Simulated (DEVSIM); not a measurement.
System: W/ZrO2/SiO2/p-Si capacitor, at 300 K.

Layer 1 from the left is ZrO2, thickness (nm) 13.0. Layer 2 from the left is SiO2, thickness (nm) 1.10. Layer 3 from the left is Si, thickness (nm) 9200, Na (cm⁻³) 3.9e15.

Metal gate on the left, work function 4.6 eV. Fixed charge at the semiconductor interface 0 cm⁻² (in units of +e); no interface traps.

This is a model device: material constants are rounded textbook-type values typed into the input, and sizes, dopings and lifetimes were drawn at random. Values at 300 K.

ZrO2: gap (eV) 5.7, affinity (eV) 2.6, permittivity 25. SiO2: gap (eV) 9, affinity (eV) 0.9, permittivity 3.9. Si: gap (eV) 1.124, affinity (eV) 4.05, permittivity 11.7, Nc (cm⁻³) 2.86e19, Nv (cm⁻³) 3.1e19.

DEVSIM, 1D Poisson equation in equilibrium, Boltzmann statistics, complete ionisation; no quantum confinement or tunnelling. Metal contacts follow the ideal Schottky-Mott rule: no Fermi-level pinning, no interface dipoles.

Question: What does the simulation give for the minimum of the low-frequency capacitance, the threshold voltage (band bending 2φF)?

Answer: minimum of the low-frequency capacitance 0.0251 μF/cm²; threshold voltage (band bending 2φF) 0.35 V.
